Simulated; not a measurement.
# cubic SrTiO3 (1 1 0) on zinc-blende GaP (1 1 0) (film strained to the substrate, started from cuts of the bulks and a machine-learned relaxation; metallic at this level, with no gap by band count; slabs Ga8P8 and Sr4Ti4O10, which can lie off the formulas)

A periodic stack without vacuum, cubic SrTiO3 (1 1 0) on zinc-blende GaP (1 1 0) (film strained to the substrate, started from cuts of the bulks and a machine-learned relaxation; metallic at this level, with no gap by band count; slabs Ga8P8 and Sr4Ti4O10, which can lie off the formulas): substrate slab Ga8P8, film Sr4Ti4O10, surface cells [[0, -1], [1, -1]] and [[1, 0], [1, 1]], film strained by -1.1 and -1.1 %, outermost planes GaP/GaP and OSrTi/OSrTi as cut, which need not be the usual terminations and can put a slab off its formula.

The start was prepared with a machine-learned potential, and the result is one local minimum, with the in-plane cell held and forces under 0.04 eV/Å; the film can end far from its bulk form.

Computed with PBE (plane waves to 420 eV, PAW). No spin–orbit coupling; PBE gaps are too small against experiment. Its k-point mesh 7×4×1, Fermi–Dirac width 0.05 eV.

- interface area: 21.4 Å²
- period: 26.79 Å
- heights between the nearest atoms of the two slabs at the two interfaces: 1.63 and 2.40 Å
- Ga–Ti contacts across the interfaces within 1.22 times the sum of covalent radii: 3, mean 3.05 Å
- P–Sr contacts across the interfaces within 1.22 times the sum of covalent radii: 3, mean 3.17 Å
- Ga–Sr contacts across the interfaces within 1.22 times the sum of covalent radii: 2, mean 3.48 Å
- P–Ti contacts across the interfaces within 1.22 times the sum of covalent radii: 2, mean 2.85 Å
- spin-polarised check at this geometry: keeps a moment, energy -0.01 eV
- slope of the mean potential energy in the substrate: -11.9 MV/cm × e

```xyz
34
Lattice="3.8931 -0.0002 -0.0951 3.8899 5.5052 -0.2369 1.6097 1.5996 26.7301" Properties=species:S:1:pos:R:3 pbc="T T T"
Ga     6.6977     4.6857     2.8656
Ga     4.5744     1.9397     1.0781
Ga     6.7609     4.7949     6.7791
Ga     4.7642     1.9804     4.9742
Ga     6.8571     4.9135    10.6718
Ga     4.8639     2.1046     8.8611
Ga     6.9481     4.8405    14.3843
Ga     4.9608     2.2193    12.7639
P      2.6652     0.4277     1.1003
P      4.7371     3.3131     3.0268
P      2.8191     0.6085     5.0546
P      4.8161     3.4230     6.9043
P      2.9186     0.7302     8.9551
P      4.9126     3.5398    10.8004
P      3.0153     0.8558    12.8524
P      5.0104     3.5212    14.7950
Sr     3.1245     2.7102    17.2312
Ti     5.0633     5.4748    16.9036
O      6.9972     5.6414    16.3220
Sr     7.0860     5.5742    19.8769
Ti     5.1355     2.8176    19.8194
O      1.2039     1.3955    18.3389
O      5.0948     4.1701    18.1862
O      3.1865     2.8342    19.7482
Sr     3.2336     2.8981    22.6734
Ti     5.1978     5.6388    22.5512
O      5.1730     4.2445    21.1247
O      5.1672     7.0002    21.0770
O      7.1523     5.6509    22.4640
Sr     7.2016     5.6817    25.2677
Ti     5.1997     2.9487    25.3169
O      5.2892     6.9233    24.0427
O      5.2166     4.2815    23.9866
O      3.3253     2.9833    25.2517
```
